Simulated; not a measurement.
Band offset of BeTe/ZnSe (001) on BeTe by the potential line-up, from a (001) superlattice of 6 double layers of BeTe and 6 of ZnSe (both in the zinc blende type), in-plane lattice that of BeTe; the last plane of ZnSe is replaced by that of BeTe, so both interfaces are alike; the cell holds Be6Te7Zn6Se5. Offsets are the edge of ZnSe less that of BeTe.

Values marked by level come from PBE (plane waves to 420 eV, PAW); HSE06 (plane waves to 420 eV, PAW); HSE06 with spin-orbit coupling (plane waves to 420 eV, PAW). Geometries and values that name no level are of the first. Values not marked SOC have no spin–orbit coupling. Its k-point mesh 6×6×1, Fermi–Dirac width 0.01 eV. HSE06 ran on meshes of its own (5×5×4, 4×4×1); its edges and gaps are taken over the mesh and over extra points off it, mostly where PBE has its edges.

```csv
quantity (eV),BeTe,ZnSe
valence edge over the bulk's mean potential (HSE06),0.481,0.854
conduction edge over the same (HSE06),3.182,3.124
```

In the superlattice the mean electrostatic potential energy in ZnSe lies -1.062 eV against that in BeTe (PBE).

### Question
Work out the offsets and the type of alignment.

### Answer
Valence: 0.854 − (0.481) + (-1.062) = -0.69 eV. Conduction: 3.124 − (3.182) + (-1.062) = -1.12 eV. The junction is type II (staggered).
